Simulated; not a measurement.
Start of a relaxation of Zn(O,S) alloy cell Zn4O3S (wurtzite start), prepared with a machine-learned potential:

```yaml
crystal:
  lattice:
    - [6.89048, 0.00000, 0.00000]
    - [0.00000, 5.92598, 0.00000]
    - [0.00000, 0.00000, 5.50314]
  atoms:
    - { symbol: Zn, position: [0.00000, 0.28838, 0.95107] }
    - { symbol: Zn, position: [0.50000, 0.34341, 0.01087] }
    - { symbol: Zn, position: [0.28212, 0.84938, 0.01389] }
    - { symbol: Zn, position: [0.71788, 0.84938, 0.01389] }
    - { symbol: Zn, position: [0.28212, 0.15062, 0.51389] }
    - { symbol: Zn, position: [0.71788, 0.15062, 0.51389] }
    - { symbol: Zn, position: [0.50000, 0.65659, 0.51087] }
    - { symbol: Zn, position: [0.00000, 0.71162, 0.45107] }
    - { symbol: S, position: [0.00000, 0.32075, 0.37718] }
    - { symbol: O, position: [0.50000, 0.33870, 0.37975] }
    - { symbol: O, position: [0.27114, 0.83602, 0.37867] }
    - { symbol: O, position: [0.72886, 0.83602, 0.37867] }
    - { symbol: O, position: [0.27114, 0.16398, 0.87867] }
    - { symbol: O, position: [0.72886, 0.16398, 0.87867] }
    - { symbol: O, position: [0.50000, 0.66130, 0.87975] }
    - { symbol: S, position: [0.00000, 0.67925, 0.87718] }
```

Method: PBE (plane waves to 420 eV, PAW). No spin–orbit coupling. Its k-point mesh 3×4×4, Fermi–Dirac width 0.01 eV.

Held fixed: nothing of the cell; free forces relaxed under 0.03 eV/Å.

What does it relax into, and how much energy is released?

The energy falls by 0.020 eV, and the end has space group Pmc2_1, which the start had and the run cannot lower.

```yaml
crystal:
  lattice:
    - [6.88073, 0.00000, 0.00000]
    - [0.00000, 5.86727, 0.00000]
    - [0.00000, 0.00000, 5.52351]
  atoms:
    - { symbol: Zn, position: [0.00000, 0.28897, 0.95136] }
    - { symbol: Zn, position: [0.50000, 0.34423, 0.01269] }
    - { symbol: Zn, position: [0.27944, 0.84872, 0.01512] }
    - { symbol: Zn, position: [0.72056, 0.84872, 0.01512] }
    - { symbol: Zn, position: [0.27944, 0.15128, 0.51512] }
    - { symbol: Zn, position: [0.72056, 0.15128, 0.51512] }
    - { symbol: Zn, position: [0.50000, 0.65577, 0.51269] }
    - { symbol: Zn, position: [0.00000, 0.71103, 0.45136] }
    - { symbol: S, position: [0.00000, 0.31866, 0.37199] }
    - { symbol: O, position: [0.50000, 0.33529, 0.38105] }
    - { symbol: O, position: [0.27042, 0.83484, 0.37833] }
    - { symbol: O, position: [0.72958, 0.83484, 0.37833] }
    - { symbol: O, position: [0.27042, 0.16516, 0.87833] }
    - { symbol: O, position: [0.72958, 0.16516, 0.87833] }
    - { symbol: O, position: [0.50000, 0.66471, 0.88105] }
    - { symbol: S, position: [0.00000, 0.68134, 0.87199] }
```
